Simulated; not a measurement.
# PBE against r2SCAN: Pd, Ni on a Pd site

The reference is a 12-atom supercell of Pd in the fcc (Cu type) structure (space group Fm-3m, No. 225; a = 3.943 Å) at its relaxed geometry.

(Cell as relaxed with PBE.)

Levels (PAW): PBE (420 eV, no spin-orbit coupling); r2SCAN (500 eV, without spin-orbit coupling).

Each level relaxes its own structure.

One thing is altered: one Pd atom is replaced by Ni, atoms relaxed at fixed cell, starting from a slightly rattled geometry.

```csv
quantity,PBE,r2SCAN
pressure,-2.9 GPa,-2.5 GPa
largest displacement of a host atom from its site in the perfect cell,0.04 Å,0.04 Å
```

PBE's pressure lies 0.4 GPa below r2SCAN's; the two agree on the largest displacement of a host atom from its site in the perfect cell. Neither level is exact; r2SCAN is the comparison here, not a measurement.

Other magnetic orders, which the real material may have, were not ruled out. In so small a cell the defect repeats every few ångströms: this is an ordered compound, not a dilute defect. Spin-polarised in the final run: PBE Ni on a Pd site and r2SCAN Ni on a Pd site; the other runs are not. Pd has a high density of states at the Fermi level and may be magnetic at this level.
